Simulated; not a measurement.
A computed series for PbZrO3: element substitutions

Take PbZrO3 in the cubic perovskite structure (space group Pm-3m, No. 221; a = 4.1413 Å; a cell from a computed database, its experimental status unchecked) as the base.

Each row replaces one element on all its sites; cell and atoms are relaxed.

Level of theory: PBEsol, PAW, cutoff 420 eV, without spin-orbit coupling.

```csv
case,band gap,lattice parameter a
base,2.34 eV,414.1 pm
Zr → Hf,___,___
Zr → Zn,zero,387.8 pm
Pb → C,zero,408.7 pm
```

Question: What belongs in the blanks?

Answer: 
- Zr → Hf, band gap: 2.37 eV
- Zr → Hf, lattice parameter a: 411.9 pm

The magnetic state is the one reached from the starting moments; the real material's order can differ, and small cells can't hold many antiferromagnetic ones. With Hf and Pb present, leaving out spin-orbit coupling can change the band edges. No phonon test of stability was made. As relaxed here, ZnPbO3 is a hypothetical phase, not in the database extracts checked. For HfPbO3 in this form, whether it has been made was not checked. Starting moments died away, wholly or in part, for Pb → C; another magnetic solution may exist. Spin-polarised in the final run: ZrCO3; the other runs are not. Many cubic perovskites are stable only at high temperature; tilts and polar distortions were not tested. ZnPbO3 has a high density of states at the Fermi level and may be magnetic at this level.
